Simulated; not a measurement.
**zinc-blende CdSe: the defect H interstitial started on Se**

The numbers are results of PBE, PAW (plane waves to 420 eV), not measurements. A supercell of 64 sites (2×2×2 repeats of a cell of 8 atoms) was used; the energies come from a 2×2×2 shifted sampling of its zone. Site at the start: bound to Se, open side. Charged cells carry a point-charge image correction with potential alignment at far atoms. Dielectric constants: PBE linear response of the host. Host gap at this level: 0.49 eV. Finite-size and sampling errors can reach tenths of an eV here. Levels are measured in PBE's own, too narrow, gap. Spin–orbit coupling is left out. Each state is the lowest found from its start.

The name describes the start; the neighbours show where the atoms ended.

Charges with a result: +1, 0, −1. Others weren't obtained, and one of them could lie lower, also by skipping a charge.

```csv
charge,moment (μB),largest move off a lattice site (Å),neighbours of the last H atom of the defect at the end (Å),image correction with alignment (eV)
+1,not spin-polarised,0.64,"Se 1.48, Cd 2.90, Cd 2.91, Cd 2.91, Se 3.07, Se 3.07, Se 3.08",0.14
0†,quenched,0.66,"Se 1.48, Cd 2.91, Cd 2.91, Cd 2.92, Se 3.06, Se 3.07, Se 3.08",0.02
−1†,not spin-polarised,0.63,"Se 1.48, Cd 2.91, Cd 2.91, Cd 2.91, Se 3.07, Se 3.08, Se 3.08",0.01
```

† Not settled in this cell, so no level is given: charge 0: a level filled in part, carriers not clearly localised, level within 0.1 eV of a band edge or past it; charge −1: carriers not clearly localised, level within 0.1 eV of a band edge or past it.

Starting moments that weren't kept: charge 0 began with 1 μB and ended with 0.0.

No other site or start that was run ended lower by more than 0.1 eV.

Flagged in the runs: a strain field that reaches the edge of the cell.
